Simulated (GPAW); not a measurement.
Sensitivity of a calculation on Si₃N₄ (P6_3/m, 14 atoms in the cell) to its settings

```yaml
crystal:
  lattice:
    - [7.76880, 0.00000, 0.00000]
    - [-3.88440, 6.72798, 0.00000]
    - [0.00000, 0.00000, 2.96795]
  atoms:
    - { symbol: Si, position: [0.23108, 0.82495, 0.75000] }
    - { symbol: Si, position: [0.76892, 0.17505, 0.25000] }
    - { symbol: Si, position: [0.40613, 0.23108, 0.25000] }
    - { symbol: Si, position: [0.59387, 0.76892, 0.75000] }
    - { symbol: Si, position: [0.17505, 0.40613, 0.75000] }
    - { symbol: Si, position: [0.82495, 0.59387, 0.25000] }
    - { symbol: N, position: [0.33333, 0.66667, 0.75000] }
    - { symbol: N, position: [0.66667, 0.33333, 0.25000] }
    - { symbol: N, position: [0.96919, 0.66985, 0.75000] }
    - { symbol: N, position: [0.03081, 0.33015, 0.25000] }
    - { symbol: N, position: [0.29934, 0.96919, 0.25000] }
    - { symbol: N, position: [0.70066, 0.03081, 0.75000] }
    - { symbol: N, position: [0.33015, 0.29934, 0.75000] }
    - { symbol: N, position: [0.66985, 0.70066, 0.25000] }
```

Base run A: GPAW 25.7.0 with PBE, GPAW PAW datasets PBE (gpaw-data 1.0.1), self-consistent single point.

Its settings: mode = pw; ecut = 950 eV; xc = PBE; kpts = 3 3 6; mesh shift (steps) = 0 0 0; occupations.name = fixed-uniform; nbands = -6; convergence.forces = 0.001 eV/Å; convergence.bands = -4; symmetry.symmorphic = false; symmetry.tolerance = 0.0005; maxiter = 100.

The starting cell comes from a database of computed structures (which also holds hypothetical and non-ambient phases and stackings), without a prior relaxation at this level. Its lattice was rescaled by a random factor within 2.5 % of one.

ΔF is the free energy per atom less that of run A. A dash stands where there is no value to compare (another energy zero or no entropy term, no result, no spin, no clean gap, or a mesh too coarse for one). Total energies depend on the potentials, the functional and any Hubbard or dispersion term, so they are compared only between runs that share all of them.

Runs:
- B: ecut: 950 eV → 855 eV
- C: symmetry.symmorphic: false → default; symmetry.tolerance: 0.0005 → default; symmetry: default → off
- D: symmetry.symmorphic: false → default; symmetry.tolerance: 0.0005 → default; symmetry.point_group: default → false
- E: lattice scaled by 1.03
- F: nbands: -6 → -16; convergence.bands: -4 → -14
- G: occupations.name: fixed-uniform → marzari-vanderbilt; occupations.width: default → 0.3 eV
- H: occupations.name: fixed-uniform → fermi-dirac; occupations.width: default → 0.2 eV
- I: convergence.forces: 0.001 eV/Å → default; convergence.energy: default → 2e-08 eV/electron; convergence.density: default → 7e-06 e/electron; convergence.eigenstates: default → 2e-12
- J: xc: PBE → vdW-DF (libvdwxc); potentials: GPAW PAW datasets revPBE (gpaw-data 1.0.1) [vdW-DF]
- K: convergence.bands: -4 → CBM+1.0
- L: mixer.beta: default → 0.05; mixer.weight: default → 100

```json
[
 {"run": "A", "ΔF (meV/atom)": "0.00", "largest force (eV/Å)": "0.055", "k-points": "12", "ending": "converged"},
 {"run": "B", "ΔF (meV/atom)": "1.99", "largest force (eV/Å)": "0.055", "k-points": "12", "ending": "converged"},
 {"run": "C", "ΔF (meV/atom)": "0.00", "largest force (eV/Å)": "0.055", "k-points": "54", "ending": "converged"},
 {"run": "D", "ΔF (meV/atom)": "0.00", "largest force (eV/Å)": "0.055", "k-points": "28", "ending": "converged"},
 {"run": "E", "ΔF (meV/atom)": "98.8", "largest force (eV/Å)": "0.157", "k-points": "12", "ending": "converged"},
 {"run": "F", "ΔF (meV/atom)": "0.00", "largest force (eV/Å)": "0.054", "k-points": "12", "ending": "converged"},
 {"run": "G", "ΔF (meV/atom)": "2.1", "largest force (eV/Å)": "0.051", "k-points": "12", "ending": "converged"},
 {"run": "H", "ΔF (meV/atom)": "0.00", "largest force (eV/Å)": "0.055", "k-points": "12", "ending": "converged"},
 {"run": "I", "ΔF (meV/atom)": "0.00", "largest force (eV/Å)": "0.055", "k-points": "12", "ending": "converged"},
 {"run": "J", "ΔF (meV/atom)": "–", "largest force (eV/Å)": "0.066", "k-points": "12", "ending": "converged"},
 {"run": "K", "ΔF (meV/atom)": "–", "largest force (eV/Å)": "–", "k-points": "12", "ending": "not converged"},
 {"run": "L", "ΔF (meV/atom)": "0.00", "largest force (eV/Å)": "0.055", "k-points": "12", "ending": "converged"}
]
```

Run G against A: The free energy rises by 2.1 meV/atom and the largest force moves little (0.055 to 0.051 eV/Å). With a gap of about 4 eV, smearing of this width should change nothing, as Fermi-Dirac smearing in run H shows at 0.2 eV. The shift is a numerical artefact of the cold smearing, not a property of the crystal.

Run J against A: The largest force goes from 0.055 to 0.066 eV/Å and the gap on the mesh goes from 4.066 to 4.342 eV.
